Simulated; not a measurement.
H2 on the 1x1 (01-12) surface of corundum (cut with top plane 2 O), one in a 1x1 cell, energies for each (24.9 Å²). Energies are against H2(g), without zero-point or thermal terms; each row is named by its start.

Host crystal: corundum, with a band gap (PBE, scalar-relativistic without spin-orbit coupling).

Computed with PBE with D3(BJ) dispersion (plane waves to 420 eV, PAW).

Slab: 32 atoms with the H2, 9.1 Å thick at the start under the adsorbate (thin: gaps and levels are the slab's own); k 4x4x1, smearing 0.01 eV, dipole-corrected; 14 atoms held, the rest relaxed; each run with such symmetry as its start has; no spin, no spin-orbit, no U.

A negative adsorption energy means that the adsorbate is more stable on the surface than in its reference. Here all three starts end in equivalent places, with the H2 intact and tilted over a surface Al. Heights count from the host atoms within 0.3 Å of the top one. Height, nearest host atom and drift (to the nearest periodic image) refer to one H atom, which ends as the upper of the two in the first row and as the lower in the other rows; the larger height in the first row is therefore not a different state.

```
starting site          E_ads (eV)  height (Å)  nearest host atom (Å)                     bonded to  change of the vacuum step (eV)  lateral drift (Å)
---------------------  ----------  ----------  ---------------------  ----------------------------  ------------------------------  -----------------
top O                       -0.23        1.70                Al 2.20  none within bonding distance                           -0.55                2.4
top Al                      -0.23        1.36                Al 2.23  none within bonding distance                           -0.57                1.0
over O at depth 0.9 Å       -0.23        1.37                Al 2.24  none within bonding distance                           -0.55                1.3
```
